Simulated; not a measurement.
BN in the h-BN type structure (space group P6_3/mmc, No. 194; layered, stacked along the Cartesian z axis)

```
BN
1.0
    2.50580     0.00000     0.00000
   -1.25290     2.17009     0.00000
    0.00000     0.00000     6.61620
B N
2 2
Direct
  0.33333   0.66667   0.25000
  0.66667   0.33333   0.75000
  0.33333   0.66667   0.75000
  0.66667   0.33333   0.25000
```

Level of theory: PBE-D3(BJ) (PAW; 420 eV plane waves; spin-orbit coupling left out), earlier PAW set. Settings: 15×15×5 k-points, 0.05 eV Fermi–Dirac smearing.

```yaml
volume_per_atom: 8.99 Å³
density: 2.29 g/cm³
band_gap: 4.24 eV, indirect, k = (0.267, 1/3, 0) in the run's primitive reciprocal basis → M
Electron mass (principal values): 0.26, 2.4, 2.8 mₑ
total_energy: -271.347 eV/atom (σ→0; compares only within this code and set-up)
```

Effective masses come from finite differences of ±0.01 Å⁻¹. No phonon test of stability was made.
